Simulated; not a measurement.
The (110) surface of rutile-type MgF2 in its 1x1 cell (cut with top plane F, bottom plane F), outermost plane spacing 1.31 Å in the ideal cut

Calculation: r2SCAN, at the PBE geometry (plane waves to 500 eV, PAW).

Slab: 24 atoms, F16Mg8, 12.6 Å thick at the start; k 8x4x1, smearing 0.025 eV, dipole-corrected; single point; on the structure that PBE left under its start's symmetry; no spin, no spin-orbit, no U.

```json
{
 "surface energy (mean of both faces)": "0.76 J/m²",
 "ionisation potential (bulk valence edge below the top vacuum level)": "10.26 eV",
 "electron affinity (the ionisation potential less the bulk band gap)": "2.52 eV",
 "gap_of_the_slab_on_its_k_mesh": "6.74 eV",
 "highest_filled_level_below_the_top_vacuum_level": "9.38 eV",
 "cost": "very roughly 80 core-seconds"
}
```
